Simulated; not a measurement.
# MoTe2, response to strain

Consider MoTe$_{2}$ in the 2H-MoS2 type structure (space group P6_3/mmc, No. 194; a = 3.4966 Å, c = 13.6958 Å; layered, stacked along the Cartesian z axis). Axes: x lies along a and z along c of the hexagonal cell.

Strains are applied to the cell and any free atomic positions relax; under biaxial strain the out-of-plane vector relaxes too.

All numbers come from DFT with PBE-D3(BJ), PAW potentials and a 420 eV plane-wave cutoff, scalar-relativistic without spin-orbit coupling.

Candidates:
(a) uniaxial strain ε_xx = +3.05 %
(b) strain tensor (xx, yy, zz, yz, xz, xy) = (+1.96, −0.38, +0.05, −0.73, +1.17, −0.75) %
(c) biaxial strain −1.81 %, plane normal [001], relaxed out of plane

For the base:

| Property | Value |
|---|---|
| Smallest direct gap | 1.03 eV |

Question: Order them by smallest direct gap, highest first.

Answer: (b) strain tensor (xx, yy, zz, yz, xz, xy) = (+1.96, −0.38, +0.05, −0.73, +1.17, −0.75) % (1.07 eV), (a) uniaxial strain ε_xx = +3.05 % (0.96 eV), (c) biaxial strain −1.81 %, plane normal [001], relaxed out of plane (0.90 eV)

With Te present, leaving out spin-orbit coupling can change the band edges. Whether these cells are dynamically stable was not tested. The program warned that a D3 coordination switch lies within reach, so dispersion energies are less smooth here.
